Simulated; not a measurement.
Worked example: dielectric-response calculation of SnTe (F-43m, a hypothetical zinc-blende form, not the usual rock-salt phase; 2 atoms in the cell).

Method of the run: LDA (PW92), default PAW files made with PBE (plane waves).

```
CELL_PARAMETERS angstrom
      0.00000     3.59309     3.59309
      3.59309     0.00000     3.59309
      3.59309     3.59309     0.00000
ATOMIC_POSITIONS crystal
  Sn 0.00000 0.00000 0.00000
  Te 0.75000 0.75000 0.75000
```

Reference input (self-consistent single point, DFT, LDA (PW92), plane waves, default PAW files made with PBE): basis.ecutwfc = 420 eV; kpoints.mp_grid.grid = 6 6 6; hamiltonian.xc = lda; hamiltonian.pseudopotentials = {kind: paw} (the program's default PAW files); scf.occupations.method = gaussian; scf.occupations.width = 0.1 eV. This run's input differs from it in these lines:

Input:
```diff
@@ -12,3 +12,3 @@
 kpoints:
-  mp_grid: { grid: [6, 6, 6] }
+  mp_grid: { grid: [3, 3, 3], shift: [0.5, 0.5, 0.5] }
 hamiltonian:
@@ -17,7 +17,5 @@
 scf:
-  occupations: { method: gaussian, width: 0.1 }
-output:
-  forces: true
-  eigenvalues: true
-  stress: true
+  occupations: { method: fixed }
+dielectric:
+  field_mesh: kpoints
```

Output, abridged:

```
SCF iter   1: F=—  HF=-12706.476195 eV  |F-HF|=—  |Δ(HF+E_count)|=         —  Δρ=4.42e-3  dr2=1.38e-2  ethr=1.77e-3  ⟨swp⟩=5.0  Hψ=812  notcnv=0  defer=15
all-band conjugate gradients solve this SCF's bands
preconditioner: auto → none
SCF iter   2: F=—  HF=-12706.469668 eV  |F-HF|=—  |Δ(HF+E_count)|=   6.53e-3  Δρ=1.79e-3  dr2=2.33e-3  ethr=4.61e-5  ⟨swp⟩=3.4  Hψ=381  notcnv=0  defer=19
SCF iter   3: F=—  HF=-12706.468995 eV  |F-HF|=—  |Δ(HF+E_count)|=   6.73e-4  Δρ=7.95e-4  dr2=7.04e-4  ethr=7.77e-6  ⟨swp⟩=3.0  Hψ=380  notcnv=0  defer=19
   [... lines left out ...]
SCF iter   6: F=—  HF=-12706.468829 eV  |F-HF|=—  |Δ(HF+E_count)|=   6.39e-7  Δρ=1.25e-5  dr2=8.84e-8  ethr=6.86e-9  ⟨swp⟩=2.1  Hψ=302  notcnv=0
SCF iter   7: F=—  HF=-12706.468829 eV  |F-HF|=—  |Δ(HF+E_count)|=   4.56e-8  Δρ=1.84e-6  dr2=2.68e-9  ethr=2.95e-10  ⟨swp⟩=2.0  Hψ=212  notcnv=0
SCF iter   8: F=—  HF=-12706.468829 eV  |F-HF|=—  |Δ(HF+E_count)|=   1.03e-9  Δρ=5.56e-7  dr2=3.06e-10  ethr=8.93e-12  ⟨swp⟩=2.0  Hψ=340  notcnv=0
SCF iter   9: F=-12706.468829 eV  HF=-12706.468829 eV  |F-HF|=1.82e-12  |Δ(HF+E_count)|=  3.64e-11  Δρ=8.72e-8  dr2=6.22e-12  ethr=1.00e-12  ⟨swp⟩=5.1  Hψ=766  notcnv=0
SCF 1 converged in 9 iterations: F = -12706.468829 eV  dr2 = 6.22e-12
WARN: response: filled and empty bands overlap between k-points by at least 0.029469 eV. The response is that of the bands as a fill by count takes them …
   [... lines left out ...]
WARN: field response: the 3×3×3 k-mesh looks too coarse for the field response at k = (0.1667, -0.5000, -0.1667), direct gap 1.831 eV …
   [... lines left out ...]
Step failed. What follows is not a result of the run: it is the report of the last solve that finished, which converged after 9 SCF iterations.
Free energy (F): -12706.468829 eV
Internal energy: -12706.468829 eV  (E = F + TS)
E sigma→0 (E₀):  -12706.468829 eV
Fermi energy:    4.425000 eV
End of that report.
Error: ε∞ and Z* were refused: bands filled by count may cross between the k-points, where they have no such tensors (the overlap found is 0.029469 eV). If they only come close, use a denser `kpoints.mp_grid`
```

The SCF converged in 9 iterations. The program then refused the dielectric response, so the run gives no ε∞ or Z*. This doesn't show the crystal to be a metal: with the reference input, the filled and empty bands are 0.17 eV apart on the 6×6×6 mesh, so the small overlap found here may come from the coarse mesh.

The starting cell comes from a database of computed structures (which also holds hypothetical and non-ambient phases and stackings), without a prior relaxation at this level. Its lattice was rescaled by up to half a per cent.

The mesh has a lower symmetry than the crystal, so small forces and shears that the space group forbids can appear.
